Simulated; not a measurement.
A relaxation of cell and atoms of LaAlO3 (R-3c, 10 atoms in the cell) with the program.

Method of the run: LDA (PW92), PAW files made with PBE (plane waves).

```yaml
crystal:
  lattice:
    - [2.65726, 1.53417, 4.32486]
    - [-2.65726, 1.53417, 4.32486]
    - [0.00000, -3.06834, 4.32486]
  atoms:
    - { symbol: La, position: [0.25000, 0.25000, 0.25000] }
    - { symbol: La, position: [0.75000, 0.75000, 0.75000] }
    - { symbol: Al, position: [0.00000, 0.00000, 0.00000] }
    - { symbol: Al, position: [0.50000, 0.50000, 0.50000] }
    - { symbol: O, position: [0.78173, 0.25000, 0.71827] }
    - { symbol: O, position: [0.21827, 0.75000, 0.28173] }
    - { symbol: O, position: [0.71827, 0.78173, 0.25000] }
    - { symbol: O, position: [0.28173, 0.21827, 0.75000] }
    - { symbol: O, position: [0.25000, 0.71827, 0.78173] }
    - { symbol: O, position: [0.75000, 0.28173, 0.21827] }
```

Reference input (self-consistent single point, DFT, PBE, plane waves, PAW files): basis.ecutwfc = 420 eV; kpoints.mp_grid.grid = 6 6 6; hamiltonian.xc = pbe; hamiltonian.pseudopotentials = {kind: paw} (the program's default PAW files); scf.occupations.method = gaussian; scf.occupations.width = 0.01 eV. This run's input differs from it in these lines:

Input:
```diff
@@ -21,3 +21,3 @@
 hamiltonian:
-  xc: pbe
+  xc: lda
   pseudopotentials: { paw: { folder: ./paw }, kind: paw }
@@ -25,2 +25,4 @@
   occupations: { method: gaussian, width: 0.01 }
+relax:
+  cell: {}
 output:
```

Output (repeated stretches shortened):

```
   [... SCF lines of the steps left out ...]
relax step   1: F+E_penalty+E_count = -16529.64854348 eV  Δ(F+E_penalty+E_count) = +0.000e0 eV  max|allowed force component| = 3.326e-3 eV/Å  Δτ_max = 0.0000 Å  P = -1.704 GPa  Ω = 105.787 Å³  (8 SCF iters, dr2 threshold 1.00e-7 eV, accepted)
relax step   2: F+E_penalty+E_count = -16529.65500462 eV  Δ(F+E_penalty+E_count) = -6.461e-3 eV  max|allowed force component| = 7.278e-3 eV/Å  Δτ_max = 0.0024 Å  P = -0.278 GPa  Ω = 105.127 Å³  energy of the carried Pulay correction = +2.420e-3 eV  [...]
   [... lines left out ...]
relax step   7: F+E_penalty+E_count = -16529.65300761 eV  Δ(F+E_penalty+E_count) = -7.970e-5 eV  max|allowed force component| = 1.910e-5 eV/Å  Δτ_max = 0.0001 Å  P = -0.002 GPa  Ω = 104.934 Å³  energy of the carried Pulay correction = +7.627e-5 eV  [...]
relax step   8: F+E_penalty+E_count = -16529.65294407 eV  Δ(F+E_penalty+E_count) = +6.354e-5 eV  max|allowed force component| = 1.857e-5 eV/Å  Δτ_max = 0.0000 Å  P = -0.003 GPa  Ω = 104.934 Å³  stress off target by 3.23e-3 GPa  SCF on the basis [...]
basis re-selected at this cell: Δ(F+E_penalty+E_count) = +6.354e-5 eV, ΔP = -0.001 GPa vs the last step
the relaxation is at rest under the 12 symmetry operations that the run kept from its start: a minimum is not shown …
Stability not checked: this state was not tested for a lower state beside it, because too few of the mixer's solves of this state at the end of the SCF gave a …
Free energy (F): -16529.652944 eV
Internal energy: -16529.652944 eV  (E = F + TS)
   [... lines left out ...]
Fermi energy:    13.441050 eV
  cell:  # Å, volume = 104.9343 Å³
   [... lines left out ...]
    - { symbol: O, position: [0.2191790897255277, 0.75, 0.2808209102744721] }
    - { symbol: O, position: [0.7191790897255277, 0.7808209102744722, 0.2499999999999999] }
    - { symbol: O, position: [0.2808209102744721, 0.2191790897255277, 0.75] }
    - { symbol: O, position: [0.24999999999999994, 0.7191790897255277, 0.7808209102744721] }
    - { symbol: O, position: [0.7499999999999999, 0.28082091027447215, 0.21917908972552771] }
```

The run converged. 

Summary of the result:
* **Free energy E − TS (on the zero of these files)**: -16529.6529 eV
* **Top of the valence band (on the code's own zero)**: 11.50 eV
* **Gap on the k-point mesh**: 3.89 eV
* **Pressure**: 0.00 GPa
* **Final cell**: a = b = c = 5.287 Å, α = β = γ = 60.17°
* **Final volume per atom**: 10.49 Å³
* **Relaxation steps**: 8

The starting cell comes from a database of computed structures (which also holds hypothetical and non-ambient phases and stackings), without a prior relaxation at this level. Its lattice was rescaled by a random factor within 2.5 % of one. The relaxation keeps the symmetry of its start, so its end need not be a minimum. The program's pressure includes its estimate of the finite-basis (Pulay) stress. Without the estimate this run gives -0.59 GPa.

Cost on one core of a shared machine: roughly 80 s.
